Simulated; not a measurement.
# InP under a change: biaxial strain +0.69 %, plane normal [001], relaxed out of plane

Take InP in the wurtzite structure (space group P6_3mc, No. 186; a = 4.1487 Å, c = 6.8100 Å; a model cell, its experimental status unchecked) as the base. Axes: x lies along a and z along c of the hexagonal cell.

Modification: tensile biaxial strain of 0.69 % in the plane normal to [001], as in epitaxy on a mismatched substrate; the out-of-plane cell vector and the atoms relax.

Calculations: PBEsol, PAW, 420 eV (scalar-relativistic without spin-orbit coupling). Γ-centred 9×9×5 mesh, Fermi–Dirac width 0.05 eV.

```tsv
quantity	base	changed	shift
volume per atom	25.38 Å³	25.63 Å³	+0.25 Å³
shortest interatomic distance	2.543 Å	2.553 Å	+0.010 Å
pressure (mean of the normal stresses, compression positive)	0.00 GPa	-0.63 GPa	-0.63 GPa
band gap	0.64 eV	0.61 eV	-0.022 eV
gap character	direct at Γ	direct at Γ	–
width of the top valence band	2.41 eV	2.34 eV	-0.07 eV
electron mass	0.050 mₑ along c, 0.055 mₑ across (at Γ)	0.047 mₑ out of plane, 0.051 mₑ in plane (at Γ)	–
valence-band top at Γ (three highest levels, from the VBM)	0.00, 0.00, -0.11 eV	0.00, 0.00, -0.04 eV	–
out-of-plane strain	–	-0.38 %	–
```

Masses are band curvatures over ±0.01 Å⁻¹ around the edge. No phonon test of stability was made. This is not the structure that InP has at room temperature and ambient pressure.
